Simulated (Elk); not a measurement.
## Short convergence ladders for TiAl (P4mm, 2 atoms in the cell)

```xyz
2
Lattice="3.1632 0.0000 0.0000 0.0000 3.1632 0.0000 0.0000 0.0000 3.1632" Properties=species:S:1:pos:R:3 pbc="T T T"
Ti     0.0000     0.0000     0.0500
Al     1.5816     1.5816     1.5816
```

Base method: PBEsol, all-electron FP-LAPW, Elk's shipped species files, LAPW+lo basis (Elk).

Base settings: xctype = 22; rgkmax = 7.5; stype = 3; swidth = 0.00367493 Ha; ngridk = 5 5 5; gmaxvr = 16 1/bohr; nxoapwlo = 1.

Core times come from one kind of shared machine, to one figure; runs under 30 s give none.

**Shifted k-point meshes**

In this ladder: vkloff = 0.5 0.5 0.5.

Only quantities that move along the ladder and can be compared are tabulated.

| ngridk | free energy less the last step's (meV/atom) | core time / last (rough) |
|---|---|---|
| 2 2 2 | 538.53 | – |
| 4 4 4 | -2.46 | – |
| 6 6 6 | -0.31 | – |
| 8 8 8 | -0.98 | – |
| 10 10 10 | 0.50 | 0.4 |
| 12 12 12 | -0.71 | 0.7 |
| 13 13 13 | 0.00 | 1 |

Coarsest ngridk that holds the free energy within 5 meV/atom of the last step, with all finer ones: 4 4 4; the step before is off by 540 meV/atom.

**The k-point mesh at a smearing width of 0.3 eV**

In this ladder: swidth = 0.0110248 Ha.

Only quantities that move along the ladder and can be compared are tabulated.

| ngridk | free energy less the last step's (meV/atom) |
|---|---|
| 4 4 4 | -2.48 |
| 5 5 5 | 0.96 |
| 7 7 7 | 0.31 |
| 9 9 9 | -0.37 |
| 11 11 11 | 0.00 |

Coarsest ngridk that holds the free energy within 2 meV/atom of the last step, with all finer ones: 5 5 5; the step before is off by 2.5 meV/atom.

**The width of Methfessel-Paxton smearing**

In this ladder: stype = 1; ngridk = 8 8 8.

Narrow widths need finer meshes than wide ones, so the last steps can hold mesh noise.

Only quantities that move along the ladder and can be compared are tabulated; pressure and forces are left out, as mesh noise rules them at narrow widths.

| swidth | total energy (no entropy term) less the last step's (meV/atom) |
|---|---|
| 0.0367493 Ha | 8.02 |
| 0.0183747 Ha | -1.64 |
| 0.0110248 Ha | -1.92 |
| 0.00734986 Ha | -0.19 |
| 0.00367493 Ha | 0.00 |

Widest swidth that holds the total energy (no entropy term) within 1 meV/atom of the last step, with all finer ones: 0.00734986 Ha; the step before is off by 1.9 meV/atom.

On the base run: the starting cell comes from a database of computed structures (which also holds hypothetical and non-ambient phases and stackings), without a prior relaxation at this level. Its lattice was rescaled by up to half a per cent. One atom was moved a little off its site on purpose. Spin polarisation is off. Values depend on the basis (sphere radii, cutoffs, local orbitals), which need not be converged. Without a gap this mesh is coarse (it stands for a supercell whose shortest vector is 16 Å).

Left out of this page: 2 runs of the series outside the window shown, repeating another row's setting, or not comparable.
